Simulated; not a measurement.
## A computed series for ZnS: point defects

Consider a 16-atom supercell of ZnS in the zinc blende structure (space group F-43m, No. 216; a = 5.389 Å) at its relaxed geometry.

One neutral defect a cell, atoms relaxed at fixed cell. The H interstitial starts in the tetrahedral hole whose nearest neighbours are four S atoms.

Level of theory: plane-wave PAW DFT at the r2SCAN level (unnamed code 500 eV), scalar-relativistic without spin-orbit coupling.

```csv
change,pressure,largest displacement of a host atom from its site in the perfect cell
perfect supercell,0.0 GPa,–
"Zn vacancy, symmetric start",-0.9 GPa,0.04 Å
H interstitial (started 2.33 Å from the nearest host atom),?,?
"S on a Zn site (antisite), symmetric start",2.6 GPa,0.17 Å
```

### Question
Some entries are withheld; estimate them.

### Answer

- H interstitial (started 2.33 Å from the nearest host atom), pressure: 0.8 GPa
- H interstitial (started 2.33 Å from the nearest host atom), largest displacement of a host atom from its site in the perfect cell: 0.02 Å

The magnetic state is the one reached from the starting moments; the real material's order can differ, and small cells can't hold many antiferromagnetic ones. In so small a cell the defect repeats every few ångströms: this is an ordered compound, not a dilute defect. A case with no gap was solved on a k-mesh chosen for an insulator, which is coarse for it. Defects with a symmetric start kept the site's symmetry and may sit on a saddle; the others started slightly shaken. Starting moments died away, wholly or in part, for S on a Zn site (antisite); another magnetic solution may exist.
